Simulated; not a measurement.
Cells marked so need not be the phases stable at ambient conditions, and some may be hypothetical.

A. Co (Pm-3m, simple cubic, not sure to be the ambient phase, 1 atom a cell, 12.4 Å³ an atom, -4 GPa at this level) in an imposed ferromagnetic order
B. Ni (Fd-3m, diamond, not sure to be the ambient phase, 2 atoms a cell, 17.1 Å³ an atom, -7 GPa at this level) in an imposed ferromagnetic order
C. Fe (Fmmm, not sure to be the ambient phase, 1 atom a cell, 11.4 Å³ an atom, -10 GPa at this level) in an imposed ferromagnetic order

### Question
Put the candidates in order of ordering temperature from first-principles couplings (Tyablikov, classical moments), highest first, for PBEsol.

### Answer
A (750 K), C (630 K), B (550 K)
